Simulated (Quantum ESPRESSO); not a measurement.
A relaxation of the atoms of Al3Sc (P4mm, 4 atoms in the cell) with Quantum ESPRESSO.

Level of theory: PBE, PseudoDojo standard norm-conserving (PBE) pseudopotentials (plane waves; Quantum ESPRESSO).

The input file:

```fortran
&control
 calculation = 'relax'
 prefix = 'pwscf'
 outdir = './tmp/'
 pseudo_dir = './'
 forc_conv_thr = 7.8e-03
/
&system
 ibrav = 6
 celldm(1) = 7.724633480
 celldm(3) = 1.00000000000
 nat = 4
 ntyp = 2
 ecutwfc = 80
 occupations = 'smearing'
 smearing = 'fermi-dirac'
 degauss = 0.0073499
/
&electrons
 conv_thr = 1.0d-9
 mixing_beta = 0.3
/
&ions
/
ATOMIC_SPECIES
Sc    44.9559  Sc.upf
Al    26.9815  Al.upf
ATOMIC_POSITIONS crystal
Sc    0.000000000    0.000000000    0.036695000
Al    0.000000000    0.500000000    0.500000000
Al    0.500000000    0.000000000    0.500000000
Al    0.500000000    0.500000000    0.000000000
K_POINTS automatic
5 5 5  0 0 0
```

Output (repeated stretches shortened):

```
     Self-consistent Calculation

     iteration #  1     ecut=    80.00 Ry     beta= 0.30

     Threshold (ethr) on eigenvalues was too large:
     Diagonalizing with lowered threshold

     total energy              =    -110.82105682 Ry
     estimated scf accuracy    <       0.04181876 Ry

     iteration #  2     ecut=    80.00 Ry     beta= 0.30

     total energy              =    -110.82269217 Ry
     estimated scf accuracy    <       0.01215478 Ry

     iteration #  3     ecut=    80.00 Ry     beta= 0.30

     total energy              =    -110.82220855 Ry
     estimated scf accuracy    <       0.00388912 Ry

   [... 7 blocks of this kind left out ...]

     iteration # 11     ecut=    80.00 Ry     beta= 0.30

     total energy              =    -110.82270954 Ry
     estimated scf accuracy    <       0.00000012 Ry

     iteration # 12     ecut=    80.00 Ry     beta= 0.30
     End of self-consistent calculation

     the Fermi energy is     9.2957 ev

!    total energy              =    -110.82270956 Ry
     estimated scf accuracy    <          2.0E-10 Ry
     smearing contrib. (-TS)   =      -0.00296783 Ry
     internal energy E=F+TS    =    -110.81974174 Ry

     convergence has been achieved in  12 iterations

     Forces acting on atoms (cartesian axes, Ry/au):

     atom    1 type  1   force =     0.00000000    0.00000000   -0.05758268
     atom    2 type  2   force =     0.00000000    0.00000000    0.02672268
     atom    3 type  2   force =     0.00000000    0.00000000    0.02672268
     atom    4 type  2   force =     0.00000000    0.00000000    0.00413732

     Total force =     0.069001     Total SCF correction =     0.000004

     BFGS Geometry Optimization
   [... lines left out ...]
     the Fermi energy is     9.3063 ev
!    total energy              =    -110.83074082 Ry
     Total force =     0.005653     Total SCF correction =     0.000002
     bfgs converged in   5 scf cycles and   4 bfgs steps
     Final energy             =    -110.8307408186 Ry
   [... lines left out ...]

     File ./tmp/pwscf.bfgs deleted, as requested
Begin final coordinates

ATOMIC_POSITIONS (crystal)
Sc               0.0000000000        0.0000000000        0.0107585059
Al               0.0000000000        0.5000000000        0.5107971615
Al               0.5000000000        0.0000000000        0.5107971615
Al               0.5000000000        0.5000000000        0.0043421710
End final coordinates

   JOB DONE.
```

The run converged.  The full log also holds: “c_bands:  1 eigenvalues not converged”.

Summary of the result:
* **Free energy E − TS**: -1507.9290 eV
* **Fermi level (on the code's own zero)**: 9.31 eV
* **Largest force (vector length)**: 0.123 eV/Å
* **Relaxation steps**: 4

The starting cell has typed, rounded lattice constants, without a prior relaxation at this level. Its lattice was rescaled by up to half a per cent. For this run, on top of that: one atom moved by 0.15 angstrom. The undisplaced crystal is cubic (L1₂, Pm-3m); P4mm comes only from the moved atom. The force threshold is loose, so the run stops before the atoms are fully back on their ideal relative positions, and the remaining distortion is not a property of Al3Sc.

Cost on one core of a shared machine: roughly 2 min.
